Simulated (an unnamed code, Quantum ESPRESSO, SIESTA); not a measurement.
# One structure in several programs: Mg₅As (Amm2, 6 atoms in the cell)

Self-consistent single point.

```
Mg5As
1.0
    5.13845     0.00000     0.00000
    0.00000     1.65325     7.71577
    0.00000    -1.65325     7.71577
Mg As
5 1
Cartesian
  0.00000   0.00000  10.35874
  0.00000   0.00000   5.12513
  0.00000   0.00000  15.42661
  2.56922   0.00000   8.62732
  2.56922   0.00000  13.57868
  2.56922   0.00000   3.46593
```

Shared settings, as the unnamed code writes them: kpoints.mp_grid.grid = 4 6 6; scf.occupations.method = gaussian; scf.occupations.width = 0.2 eV. Potentials and cutoffs stand in the table.

| code | model | pressure (GPa) | largest force (eV/Å) | cutoff |
|---|---|---|---|---|
| Quantum ESPRESSO | LDA (PZ), GBRV 1.5 ultrasoft (LDA) pseudopotentials | -2.64 | 0.211 | 40 Ry |
| unnamed code | LDA (PW92), PAW files made with PBE | -2.67 | 0.216 | default |
| SIESTA | LDA PW92, numerical atomic orbitals DZP, PseudoDojo LDA standard norm-conserving potentials (rewritten from UPF to PSML) | -1.58 | 0.226 | grid 400 Ry |

Size of the force on each atom (eV/Å): Sizes of forces hide their directions.

| code | Mg1 | Mg2 | Mg3 | Mg4 | Mg5 | As6 |
|---|---|---|---|---|---|---|
| Quantum ESPRESSO | 0.007 | 0.098 | 0.005 | 0.127 | 0.211 | 0.002 |
| unnamed code | 0.005 | 0.094 | 0.005 | 0.131 | 0.216 | 0.001 |
| SIESTA | 0.014 | 0.226 | 0.072 | 0.021 | 0.136 | 0.127 |

The spread over the programs that give each value: pressure within 1.09 GPa; largest force within 0.015 eV/Å, though this agreement is accidental: SIESTA's largest force is on Mg2, the others' on Mg5.

SIESTA uses small atom-centred bases, whose incompleteness enters pressures, forces and empty levels differently from a plane-wave cutoff. The unnamed code's pressure is given at a fixed set of plane waves, as the other plane-wave codes print theirs. The same LDA comes in different parametrisations, which differ slightly. In the pressure, SIESTA (by 1.08) lies more than 1 GPa from the median of the plane-wave programs. In the force vectors, SIESTA (by 0.150) lies more than 0.08 eV/Å from the median of the plane-wave programs.

On the base mesh (3 5 5) the same programs gave: the unnamed code pressure -2.94 GPa; Quantum ESPRESSO pressure -2.92 GPa; SIESTA pressure -1.84 GPa. Forces move too: the unnamed code's force on Mg4 is 0.071 eV/Å on the base mesh and 0.131 eV/Å on this one. Both meshes are coarse for this cell, so the values serve to compare programs at equal mesh and aren't converged forces or pressures.

The starting cell comes from a database of computed structures (which also holds hypothetical and non-ambient phases and stackings), without a prior relaxation at this level.

Left out of this page: CP2K (unsound by tests on forces, stress, charge or solver warnings).

Keys are those of the unnamed code.
